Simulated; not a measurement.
Take CsSnI3 in the cubic perovskite structure (space group Pm-3m, No. 221; a = 6.271 Å) as the base. Axes: x, y, z lie along the cube axes.

Level of theory: PBE, PAW, 420 eV (no SOC).

A first run, uniaxial strain ε_yy = +1.80 %, gives secant values C11 ≈ 33 GPa and C12 ≈ 5.1 GPa from its stress. A second run applies biaxial strain +1.61 %, plane normal [001], relaxed out of plane.

What does linear elasticity predict for −ε⊥/ε∥ in the second run, and what does the run give?

Linear elasticity: 2 C12/C11 = 0.31. The run gives 0.10; any difference comes from nonlinear terms at these strains and numerical noise.

Stability against distortions was not tested. Many cubic perovskites are stable only at high temperature; tilts and polar distortions were not tested.
